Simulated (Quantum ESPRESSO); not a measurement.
Input and output of a self-consistent single point for ZrO₂ (Pbca, 24 atoms in the cell) (Quantum ESPRESSO).

Method: LDA (PZ), PSlibrary PAW (LDA, semicore) pseudopotentials (plane waves; Quantum ESPRESSO).

```xyz
24
Lattice="5.0981 0.0000 0.0000 0.0000 10.0931 0.0000 0.0000 0.0000 5.2714" Properties=species:S:1:pos:R:3 pbc="T T T"
Zr     3.8391     3.8803     5.0917
Zr     1.2590     6.2128     0.1798
Zr     3.8080     6.2128     2.4560
Zr     1.2901     3.8803     2.8155
Zr     1.2901     1.1663     0.1798
Zr     3.8080     8.9268     5.0917
Zr     1.2590     8.9268     2.8155
Zr     3.8391     1.1663     2.4560
O      3.2007     2.9262     3.2962
O      1.8975     7.1669     1.9753
O      4.4465     7.1669     0.6605
O      0.6516     2.9262     4.6110
O      0.6516     2.1204     1.9753
O      4.4465     7.9727     3.2962
O      1.8975     7.9727     4.6110
O      3.2007     2.1204     0.6605
O      5.0852     4.8204     1.3771
O      0.0129     5.2727     3.8944
O      2.5620     5.2727     4.0128
O      2.5361     4.8204     1.2587
O      2.5361     0.2262     3.8944
O      2.5620     9.8669     1.3771
O      0.0129     9.8669     1.2587
O      5.0852     0.2262     4.0128
```

Reference input (self-consistent single point, DFT, LDA (PZ), plane waves, GBRV 1.5 ultrasoft (LDA) pseudopotentials): ecutwfc = 40 Ry; ecutrho = 320 Ry; occupations = smearing; smearing = gaussian; degauss = 0.0036749 Ry; potentials = {Zr: zr_lda_v1.uspp.F.UPF, O: o_lda_v1.2.uspp.F.UPF}; K_POINTS = automatic 3 2 3 0 0 0; conv_thr = 1e-10 Ry. This run's input differs from it in these lines:

```diff
@@ -12,4 +12,4 @@
    ntyp = 2
-   ecutwfc = 40
-   ecutrho = 320
+   ecutwfc = 55
+   ecutrho = 385
    occupations = 'smearing'
@@ -22,4 +22,4 @@
 ATOMIC_SPECIES
-Zr    91.2240  zr_lda_v1.uspp.F.UPF
-O     15.9990  o_lda_v1.2.uspp.F.UPF
+Zr    91.2240  Zr.pz-spn-kjpaw_psl.1.0.0.UPF
+O     15.9990  O.pz-n-kjpaw_psl.1.0.0.UPF
 ATOMIC_POSITIONS {crystal}
```

Log, with long lists cut:

```
     Self-consistent Calculation

     iteration #  1     ecut=    55.00 Ry     beta= 0.70

     total energy              =   -3044.95789228 Ry
     estimated scf accuracy    <       8.77415694 Ry

     iteration #  2     ecut=    55.00 Ry     beta= 0.70

     total energy              =   -3044.67108665 Ry
     estimated scf accuracy    <      24.45175191 Ry

     iteration #  3     ecut=    55.00 Ry     beta= 0.70

     total energy              =   -3048.77681161 Ry
     estimated scf accuracy    <       0.85213670 Ry

   [... 23 blocks of this kind left out ...]

     iteration # 27     ecut=    55.00 Ry     beta= 0.70

     total energy              =   -3049.81677489 Ry
     estimated scf accuracy    <          5.7E-10 Ry

     iteration # 28     ecut=    55.00 Ry     beta= 0.70
     End of self-consistent calculation

     the Fermi energy is    12.6423 ev

!    total energy              =   -3049.81677489 Ry
     estimated scf accuracy    <          4.5E-11 Ry
     smearing contrib. (-TS)   =      -0.00000000 Ry
     internal energy E=F+TS    =   -3049.81677489 Ry

     convergence has been achieved in  28 iterations

     Forces acting on atoms (cartesian axes, Ry/au):

     atom    1 type  1   force =    -0.00074661    0.00170067   -0.00309567
     atom    2 type  1   force =     0.00074661   -0.00170067    0.00309567
     atom    3 type  1   force =     0.00074661   -0.00170067   -0.00309567
     atom    4 type  1   force =    -0.00074661    0.00170067    0.00309567
     atom    5 type  1   force =    -0.00074661   -0.00170067    0.00309567
   [... lines left out ...]

     Total force =     0.015462     Total SCF correction =     0.000002

          total   stress  (Ry/bohr**3)                   (kbar)     P=      -85.05
  -0.00057050   0.00000000   0.00000000          -83.92        0.00        0.00
   0.00000000  -0.00057720   0.00000000            0.00      -84.91        0.00
   0.00000000   0.00000000  -0.00058681            0.00        0.00      -86.32

   JOB DONE.
```

The run converged in 28 iterations. Against the reference run the pressure stays at -8.51 GPa, the largest force goes from 0.101 to 0.093 eV/Å and the gap on the mesh hardly changes (3.698 to 3.689 eV). The full log also holds: “c_bands:  1 eigenvalues not converged”.

The starting cell comes from a database of computed structures (which also holds hypothetical and non-ambient phases and stackings), without a prior relaxation at this level. With a pressure of about -9 GPa the cell is away from its equilibrium volume at this level.

Cost on one core of a shared machine: roughly 20 min.
